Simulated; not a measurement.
Band offset of CdS/CdSe (001) on CdS by the potential line-up, from a (001) superlattice of 10 double layers of CdS and 6 of CdSe (both in the zinc blende type), in-plane lattice that of CdS; the cell holds Cd16S10Se6 (CdS and CdSe held in this type, which need not be the stable form). Offsets are the edge of CdSe less that of CdS.

Methods: PBE (plane waves to 420 eV, PAW); HSE06 (plane waves to 420 eV, PAW); HSE06 with spin-orbit coupling (plane waves to 420 eV, PAW). Geometries and values that name no level are of the first. Values not marked SOC have no spin–orbit coupling; PBE gaps are too small against experiment. Its k-point mesh 6×6×1, Fermi–Dirac width 0.01 eV. HSE06 ran on meshes of its own (4×4×1, 5×5×4, 5×5×3, 4×4×3); its edges and gaps are taken over the mesh and over extra points off it, mostly where PBE has its edges.

```tsv
quantity (eV)	CdS	CdSe
valence edge over the bulk's mean potential (HSE06)	0.264	0.124
conduction edge over the same (HSE06)	2.308	1.457
```

In the superlattice the mean electrostatic potential energy in CdSe lies +0.678 eV against that in CdS (PBE).

### Question
Work out the offsets.

### Answer
Valence: 0.124 − (0.264) + (+0.678) = +0.538 eV. Conduction: 1.457 − (2.308) + (+0.678) = -0.173 eV.
